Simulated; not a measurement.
## monoclinic ZrO2: the defect F interstitial

Computed with PBE, PAW (plane waves to 420 eV). A 2×2×2 supercell of 96 sites was used; the energies come from a 2×2×2 shifted sampling of its zone. Site at the start: void with 3O nearest, no. 1. Energies of charged states are corrected for periodic images (point charge plus alignment at distant sites). Dielectric constants: PBE linear response of the host. Finite-size and sampling errors can reach tenths of an eV here.  Spin–orbit coupling is left out. Each state is the lowest found from its start.

In at least one state atoms left their starting sites on relaxation (a large move, or an atom on the emptied site), so the name describes the start.

The name describes the start; the neighbours show where the added atom ended. Only the closest are listed, so their count isn't a coordination number: at charge −1, O at 2.29 Å and Zr at 2.30 Å come next, and at charge 0, Zr at 2.38 Å and O at 2.39 Å.

```
charge         moment (μB)  point group  largest move off a lattice site (Å)  neighbours of the added atom at the end (Å)  image correction with alignment (eV)
------  ------------------  -----------  -----------------------------------  -------------------------------------------  ------------------------------------
+1      not spin-polarised           C1                                 2.18                    Zr 2.19, Zr 2.21, Zr 2.35                                  0.15
0                      1.0           C1                                 0.73                              O 2.17, Zr 2.25                                  0.00
−1      not spin-polarised           C1                                 0.62                                      Zr 2.17                                 -0.01
```

Point groups are those of the whole cell at tolerances of 0.03 and 0.1 Å ("near" where only the looser one holds); none is given for unsettled states.

Transition levels above the valence-band maximum: ε(+1/0) = 1.43 eV; ε(0/−1) = 0.28 eV. On the lower envelope of the bound states, inside the gap: (+1/−1) at 0.86 eV; the others aren't thermodynamic.

Flagged in the runs: a doubtful potential alignment, a host whose relaxation on this sampling wasn't shown to rest, a strain field that reaches the edge of the cell.
